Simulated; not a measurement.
The reference is WS2 (space group R3m, No. 160; a = 3.1720 Å, c = 18.7251 Å (hexagonal axes); layered, stacked along the Cartesian z axis).

Computed with r2SCAN+rVV10/PAW, spin-orbit coupling left out, earlier PAW set.

For the base:

Band gap: 1.16 eV
Volume per atom: 18.13 Å³

Now apply this change: the layers are restacked (two layers a cell, second turned by 180° and shifted by a/√3 the other way, start P6_3/mmc; a/√3 is a third of the long diagonal of a hexagonal layer's cell, and shifts in brackets are in units of the in-plane vectors) and relaxed.

Starting cell:

```
CELL_PARAMETERS angstrom
     -1.58600    -2.74704     0.00000
     -1.58600     2.74704     0.00000
      0.00000     0.00000   -12.48338
ATOMIC_POSITIONS crystal
  S  0.66667 0.33333 0.00000
  W  0.00000 0.00000 0.87485
  S  0.66667 0.33333 0.74977
  S  0.00000 0.00000 0.50000
  W  0.66667 0.33333 0.37485
  S  0.00000 0.00000 0.24977
```

### Question
Estimate the effect on the gap character, band gap, energy relative to the base and volume per atom.

### Answer
The gap character (in this cell's own zone, which can be folded) is indirect, Γ → K–Γ (47 % along); the band gap falls by 0.035 eV (1.16 eV → 1.13 eV); the energy falls by 1 meV/atom; the volume per atom hardly moves (18.13 Å³ against 18.12 Å³).

With W present, leaving out spin-orbit coupling can change the band edges. Stability against distortions was not tested. Labels are those of the standard path for the cell's own space group.
